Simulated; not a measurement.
# H interstitial in NiAl (Pm-3m)

The numbers are results of PBE, PAW (plane waves to 420 eV), not measurements. Cell and caveats: 54-site cell; 4×4×4 shifted k-points; start: void with 2Al2Ni nearest; no Hubbard U; the relaxation kept the symmetry of the starting site; relaxed from one start, so a lower configuration may exist.

Neighbours after relaxation, in Å: of the H atom: Ni 1.60, Ni 1.60, Al 2.08, Al 2.08, Al 2.08, Al 2.08.

The name describes the start; the neighbours show where the added atom ended.

```csv
charge,moment (μB),point group,largest move off a lattice site (Å)
0,not spin-polarised,D4h,0.15
```

Point groups are those of the whole cell at tolerances of 0.03 and 0.1 Å ("near" where only the looser one holds); none is given for unsettled states.
